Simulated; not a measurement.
AlAs under load (space group F-43m), PBE with spin-orbit coupling, rigid bands. Condition of this run: hydrostatic pressure of 4.8 GPa (compression positive) (the target of the relaxation). Band gap 1.25 eV, N_c = 1.69e19 cm⁻³ and N_v = 2.47e19 cm⁻³ at 300 K, conductivity masses of 0.321 mₑ (electrons) and 0.581 mₑ (holes). Take k_BT = 0.02585 eV.

Task: What thermal injection velocity √(2k_BT/πm) limits a ballistic channel?

Result: 9.50e6 cm/s for electrons and 7.06e6 cm/s for holes, a ratio of √(m_h/m_e) = 1.35, for dilute carriers.

Task: Find the intrinsic carrier density and the intrinsic Fermi level.

Result: n_i = √(N_c N_v) exp(−E_g/2k_BT) = 2.04e19 × exp(−24.18) = 6.5e8 cm⁻³. The level lies (k_BT/2) ln(N_v/N_c) = 5 meV from mid-gap (positive towards the conduction band). Each 0.1 eV added to the gap lowers n_i by a factor of 6.9.

Task: A film of it is 5 nm thick. Estimate the confinement energies in an infinite well.

Result: ħ²π²/(2m t²) = 0.376 eV·nm²/(m/mₑ × t²) gives 46.9 meV for electrons and 25.9 meV for holes, so the gap would widen to about 1.32 eV. Finite barriers and nonparabolic bands lower this, and with several valleys or bands the heaviest mass along the normal sets the lowest level, not this average.

Rigid bands with the computed gap; masses take one relaxation time for all states. Geometry: cell and atoms relaxed with PBEsol.
